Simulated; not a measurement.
## Response to strain in Be2C

Consider Be₂C (space group Fm-3m, No. 225).

```
CELL_PARAMETERS angstrom
      0.00000     2.16425     2.16425
      2.16425     0.00000     2.16425
      2.16425     2.16425     0.00000
ATOMIC_POSITIONS crystal
  Be 0.25000 0.25000 0.25000
  Be 0.75000 0.75000 0.75000
  C  0.00000 0.00000 0.00000
```

Cartesian axes are those of the cell as printed.

Strains are applied to the cell and any free atomic positions relax; under biaxial strain the out-of-plane vector relaxes too.

Level of theory: PBE (PAW, no spin-orbit coupling).

Candidates:
(a) biaxial strain +0.83 %, plane normal [111], relaxed out of plane
(b) biaxial strain −1.67 %, plane normal [111], relaxed out of plane
(c) biaxial strain −0.83 %, plane normal [111], relaxed out of plane

Order them by out-of-plane strain, highest first.

(b) biaxial strain −1.67 %, plane normal [111], relaxed out of plane (+0.49 %), (c) biaxial strain −0.83 %, plane normal [111], relaxed out of plane (+0.24 %), (a) biaxial strain +0.83 %, plane normal [111], relaxed out of plane (-0.23 %)

Whether these cells are dynamically stable was not tested.
